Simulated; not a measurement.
# InP (I-4m2): band-edge transport data

Given:

```xyz
2
Lattice="0.0000 3.0091 2.7555 3.0091 0.0000 2.7555 3.0091 3.0091 0.0000" Properties=species:S:1:pos:R:3 pbc="T T T"
In     0.0000     0.0000     0.0000
P      1.5045     1.5045     1.3777
```

Method: PBE with spin-orbit coupling, rigid bands (plane waves, PAW). Condition of this run: uniaxial stress along [001] of 3 GPa (compression positive) (the target of the relaxation). Cell: cell and atoms relaxed with PBEsol, then loaded as said.

```yaml
band_gap: 0.50 eV
electron conductivity mass (300 K, dilute): 0.075 (x), 0.075 (y), 0.055 (z) mₑ
hole conductivity mass (300 K, dilute): 0.46 (x), 0.46 (y), 0.108 (z) mₑ
effective density of states N_c (300 K): 4.0e17 cm⁻³
effective density of states N_v (300 K): 3.5e18 cm⁻³
density_of_states_mass_electrons: 0.063 mₑ
density_of_states_mass_holes: 0.27 mₑ
Seebeck coefficient, n-type 1e19 cm⁻³, 300 K: -48 μV/K
best n-type power factor at 300 K for τ = 10 fs (best axis; densities from 1e16 to 1e21 cm⁻³ tried, whether or not they can be reached): 15.2 μW/(cm·K²) at 3e20 cm⁻³
Seebeck coefficient, p-type 1e19 cm⁻³, 300 K: 176 μV/K
```

Rigid bands; masses and Seebeck coefficients take one relaxation time τ for all states and one kind of carrier; polarons and phonon drag are left out. Geometry: cell and atoms relaxed with PBEsol.
